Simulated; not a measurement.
Base system: Cs in the bcc (W type) structure (space group Im-3m, No. 229).

```xyz
1
Lattice="-3.0785 3.0785 3.0785 3.0785 -3.0785 3.0785 3.0785 3.0785 -3.0785" Properties=species:S:1:pos:R:3 pbc="T T T"
Cs     0.0000     0.0000     0.0000
```

Cartesian axes are those of the cell as printed.

All numbers come from PBE, no SOC.

For the base:

The band gap comes out as zero.

Perturbation: a free-standing slab of 2 layers (2 atoms, 1 a layer) is cut normal to [110], with 15 Å of vacuum and the in-plane cell held at bulk.

Question: What happens to the excess energy per area of both faces and band gap?

Answer: The excess energy per area of both faces (slab less bulk energy over the cell's area: twice a surface energy) comes out as 0.13 J/m²; the band gap stays zero.

Slab and bulk use different k-meshes, which limits the precision of the excess energy. No phonon test of stability was made. The final runs are not spin-polarised.
